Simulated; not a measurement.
How far PBE and r2SCAN part for PbSe, biaxial strain −0.55 %, plane normal [111], relaxed out of plane

Base system: PbSe in the rock salt structure (space group Fm-3m, No. 225; a = 6.218 Å). Axes: x, y, z lie along the cube axes.

(Cell as relaxed with PBE.)

Levels (PAW, earlier PAW set): PBE (420 eV, no spin-orbit coupling); r2SCAN (500 eV, no spin-orbit coupling).

Each level relaxes its own structure.

```tsv
base	PBE	r2SCAN
volume per atom	30.05 Å³	29.47 Å³
lattice parameter a	6.218 Å	6.178 Å
band gap	0.44 eV	0.67 eV
```

Perturbation: biaxial strain −0.55 %, plane normal [111], relaxed out of plane (Cartesian); in-plane vectors clamped, the third vector and the atoms free.

```json
[
 {"quantity": "shift of the gap caused by the change", "PBE": "-0.08 eV", "r2SCAN": "?"},
 {"quantity": "band gap", "PBE": "0.36 eV", "r2SCAN": "?"},
 {"quantity": "mean in-plane stress (compression positive)", "PBE": "+0.4 GPa", "r2SCAN": "?"}
]
```

### Question
What does r2SCAN give?

### Answer

- shift of the gap caused by the change, r2SCAN: -0.09 eV
- band gap, r2SCAN: 0.59 eV
- mean in-plane stress (compression positive), r2SCAN: +0.4 GPa

PBE's band gap lies 0.223 eV below r2SCAN's; the two agree on the in-plane stress. Neither level is exact; r2SCAN is the comparison here, not a measurement.

Spin-orbit coupling, missing from the scalar runs, can matter with Pb. Stability against distortions was not tested.
